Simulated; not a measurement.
## InP, response to strain

Consider InP in the zinc blende structure (space group F-43m, No. 216; a = 5.960 Å). Axes: x, y, z lie along the cube axes.

Strains are applied to the cell and any free atomic positions relax; under biaxial strain the out-of-plane vector relaxes too.

Calculations: PBE (plane waves to 420 eV, PAW, no spin-orbit coupling).

Notes on the quantities. energy relative to the base: free energy F.

```csv
"biaxial strain, plane normal [111], relaxed out of plane (%)",energy relative to the base (meV/atom)
-2.5,13.9
-2.08,?
-1.67,6.1
-1.25,3.4
-0.83,1.5
-0.42,0.4
0,0.0
```

Q: Fit ΔE = Aε² + Bε³ (ε in %) to the rows shown and predict the withheld row.

A: Least squares on the printed values gives A = 2.13 and B = -0.039 meV/atom (largest residual 0.0 meV/atom); this predicts 9.5 meV/atom, and the run gives 9.6 meV/atom, in agreement.

Stability against distortions was not tested.

The program is an electronic-structure code.
